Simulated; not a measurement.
# Pressure series in SiO2

The parent structure is SiO$_{2}$ (space group P3_121, No. 152).

```
CELL_PARAMETERS angstrom
      4.94935     0.00000     0.00000
     -2.47468     4.28627     0.00000
      0.00000     0.00000     5.44191
ATOMIC_POSITIONS crystal
  Si 0.47048 0.00000 0.83333
  Si 0.00000 0.47048 0.16667
  Si 0.52952 0.52952 0.50000
  O  0.41256 0.26669 0.71428
  O  0.73331 0.14588 0.04761
  O  0.85412 0.58744 0.38094
  O  0.14588 0.73331 0.95239
  O  0.26669 0.41256 0.28572
  O  0.58744 0.85412 0.61906
```

Cell and atoms are relaxed at each pressure.

Level of theory: plane-wave PAW DFT at the PBEsol level (unnamed code 420 eV), scalar-relativistic without spin-orbit coupling.

```csv
case,band gap,width of the top valence band,electron mass
base,5.72 eV,0.57 eV,0.50 mₑ (at Γ)
pressure −2 GPa,…,…,0.52 mₑ (at Γ)
pressure −1 GPa,5.64 eV,0.59 eV,0.50 mₑ (at Γ)
pressure 1.8 GPa,5.85 eV,0.55 eV,0.49 mₑ (at Γ)
pressure 4.2 GPa,5.99 eV,0.51 eV,0.48 mₑ (at Γ)
pressure 9 GPa,6.23 eV,0.44 eV,…
pressure 30 GPa,6.69 eV,0.68 eV,–
```

Task: Fill in the withheld entries from the trend.

Result: 
- pressure −2 GPa, band gap: 5.50 eV
- pressure −2 GPa, width of the top valence band: 0.64 eV
- pressure 9 GPa, electron mass: 0.46 mₑ (at Γ)

Load acts through the strain it causes; cell and atoms are relaxed under it. Effective masses come from finite differences of ±0.01 Å⁻¹. Stability against distortions was not tested. No other phases were tried under pressure.
